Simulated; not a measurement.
# A computed series for MgS: response to strain

The parent structure is MgS in the rock salt structure (space group Fm-3m, No. 225; a = 5.2297 Å). Axes: x, y, z lie along the cube axes.

Strains are applied to the cell and any free atomic positions relax; under biaxial strain the out-of-plane vector relaxes too.

Levels (PAW): PBE (420 eV, scalar-relativistic without spin-orbit coupling); PBEsol (420 eV, no SOC).

The base cell above is that of PBE; each level relaxes its own structures.

```tsv
case	band gap, PBE	band gap, PBEsol
biaxial strain −4.53 %, plane normal [001], relaxed out of plane	2.63 eV	2.59 eV
biaxial strain +2.37 %, plane normal [110], relaxed out of plane	2.52 eV	2.49 eV
isotropic strain −0.69 %	2.80 eV	2.77 eV
uniaxial strain ε_yy = −4.26 %	2.65 eV	2.61 eV
```

PBE lies above PBEsol in every row, by a few hundredths of an eV. They put the cases in the same order.

A biaxial case was relaxed in a doubled cell and then solved in the primitive one. No phonon test of stability was made. The base started in P3_121 and relaxed to Fm-3m at this level.
